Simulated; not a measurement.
The starting structures come from a database of crystals and need not be the phases stable at ambient conditions.

# Evanescent states of ZrP$_{2}$(HO$_{3}$)$_{2}$ (P-3, not sure to be the ambient phase, 11 atoms a cell, 12.7 Å³ an atom) along the normal of (111)

All values below come from PBEsol (plane waves, PAW).

The gap is the functional's own, uncorrected, and κ follows it; spin-orbit coupling is left out. Mid-gap values are interpolated between the computed energies.

Energies count from the valence-band top; κ is the least over a 4×4 mesh across the current.

```
E (eV)  κ (1/Å)  where
------  -------  -----
0.10      0.251  off Γ
0.32      0.323  off Γ
0.53      0.358  off Γ
0.73      0.378  off Γ
0.94      0.394  off Γ
1.16      0.407  off Γ
1.36      0.416  off Γ
1.57      0.423  off Γ
1.78      0.428  off Γ
2.00      0.430  off Γ
2.21      0.430  off Γ
2.42      0.428  off Γ
2.62      0.424  off Γ
2.83      0.416      Γ
3.04      0.405      Γ
3.25      0.391      Γ
3.46      0.373      Γ
3.67      0.350      Γ
3.88      0.320      Γ
4.09      0.278      Γ
4.30      0.212      Γ
```

Problem. How thick must the barrier be to attenuate the transmission by 10^8 when the electrodes' Fermi level lies at 2.42 eV, and what attenuation does that film give at 0.73 eV?

Solution. d = 8 ln 10 / (2 × 0.428) = 21.5 Å. At 0.73 eV it gives 8 × 0.378/0.428 = 7.1 decades.
